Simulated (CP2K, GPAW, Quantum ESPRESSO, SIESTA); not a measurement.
## Code comparison for CdSe (F-43m, 2 atoms in the cell)

Relaxation of cell and atoms.

```
CELL_PARAMETERS angstrom
      0.00000     3.09545     3.09545
      3.09545     0.00000     3.09545
      3.09545     3.09545     0.00000
ATOMIC_POSITIONS crystal
  Cd 0.00000 0.00000 0.00000
  Se 0.75000 0.75000 0.75000
```

Shared settings, as Quantum ESPRESSO writes them: occupations = fixed; K_POINTS = automatic 6 6 6 0 0 0. Potentials and cutoffs stand in the table.

```
code                                                                                                                                model  final volume (Å³/atom)  gap on the mesh (eV)       cutoff
----------------  -----------------------------------------------------------------------------------------------------------------------  ----------------------  --------------------  -----------
SIESTA            GGA PBE, numerical atomic orbitals TZP, PseudoDojo PBE standard norm-conserving potentials (rewritten from UPF to PSML)                   28.92                 0.659  grid 300 Ry
Quantum ESPRESSO                                                                        PBE, SSSP 1.1.2 efficiency (PBE) pseudopotentials                   29.35                 0.495        45 Ry
GPAW                                                                                         PBE, GPAW PAW datasets PBE (gpaw-data 1.0.1)                   29.66                 0.492       550 eV
CP2K                                                              PBE, GPW, DZVP-MOLOPT-SR-GTH basis, GTH-PBE potentials (GTH_POTENTIALS)                   30.20                 0.449  grid 500 Ry
```

Gaps are read on the mesh. GPAW's relaxation stopped at once, without a step, with a stress of about 0.14 GPa in size left. Its volume is therefore that of the starting cell, not its own equilibrium volume, and its gap belongs to that cell.

The spread over the programs that give each value: final volume within 1.28 Å³/atom; gap on the mesh within 0.210 eV.

SIESTA and CP2K use small atom-centred bases, whose incompleteness enters pressures, forces and empty levels differently from a plane-wave cutoff.

The starting cell comes from a database of computed structures (which also holds hypothetical and non-ambient phases and stackings), without a prior relaxation at this level. Its lattice was rescaled by a random factor within 2.5 % of one.
